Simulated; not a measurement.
A bare Pt wire along [110], 19 atoms a period, off equilibrium:

```yaml
crystal:
  lattice:
    - [22.50000, 0.00000, 0.00000]
    - [0.00000, 19.00000, 0.00000]
    - [0.00000, 0.00000, 2.80721]
  atoms:
    - { symbol: Pt, position: [0.25047, 0.50000, 0.00000] }
    - { symbol: Pt, position: [0.31285, 0.39553, 0.50000] }
    - { symbol: Pt, position: [0.31285, 0.60447, 0.50000] }
    - { symbol: Pt, position: [0.37524, 0.29105, 0.00000] }
    - { symbol: Pt, position: [0.37524, 0.50000, 0.00000] }
    - { symbol: Pt, position: [0.37524, 0.70895, 0.00000] }
    - { symbol: Pt, position: [0.43762, 0.39553, 0.50000] }
    - { symbol: Pt, position: [0.43762, 0.60447, 0.50000] }
    - { symbol: Pt, position: [0.50000, 0.29105, 0.00000] }
    - { symbol: Pt, position: [0.50000, 0.50000, 0.00000] }
    - { symbol: Pt, position: [0.50000, 0.70895, 0.00000] }
    - { symbol: Pt, position: [0.56238, 0.39553, 0.50000] }
    - { symbol: Pt, position: [0.56238, 0.60447, 0.50000] }
    - { symbol: Pt, position: [0.62476, 0.29105, 0.00000] }
    - { symbol: Pt, position: [0.62476, 0.50000, 0.00000] }
    - { symbol: Pt, position: [0.62476, 0.70895, 0.00000] }
    - { symbol: Pt, position: [0.68715, 0.39553, 0.50000] }
    - { symbol: Pt, position: [0.68715, 0.60447, 0.50000] }
    - { symbol: Pt, position: [0.74953, 0.50000, 0.00000] }
```

Computed with PBE (plane waves to 420 eV, PAW). Mesh 1×1×22. No spin polarisation, so a magnetic state wasn't tested. Periodic along z alone, with about 11 Å of vacuum beside it. An idealised model, cut from the bulk lattice. Values not marked SOC lack spin–orbit coupling. Fermi–Dirac width 0.05 eV.

What forces act on the atoms (eV/Å, in the order given)?


| atom | Fx | Fy | Fz |
|---|---|---|---|
| Pt1 | 1.076 | 0.000 | 0.000 |
| Pt2 | -0.213 | -0.138 | 0.000 |
| Pt3 | -0.213 | 0.138 | 0.000 |
| Pt4 | 0.373 | 0.879 | 0.000 |
| Pt5 | 0.270 | 0.000 | 0.000 |
| Pt6 | 0.373 | -0.879 | 0.000 |
| Pt7 | 0.135 | -0.137 | 0.000 |
| Pt8 | 0.135 | 0.137 | 0.000 |
| Pt9 | 0.000 | 0.265 | 0.000 |
| Pt10 | 0.000 | 0.000 | 0.000 |
| Pt11 | 0.000 | -0.265 | 0.000 |
| Pt12 | -0.135 | -0.137 | 0.000 |
| Pt13 | -0.135 | 0.137 | 0.000 |
| Pt14 | -0.373 | 0.879 | 0.000 |
| Pt15 | -0.270 | 0.000 | 0.000 |
| Pt16 | -0.373 | -0.879 | 0.000 |
| Pt17 | 0.213 | -0.138 | 0.000 |
| Pt18 | 0.213 | 0.138 | 0.000 |
| Pt19 | -1.076 | 0.000 | 0.000 |
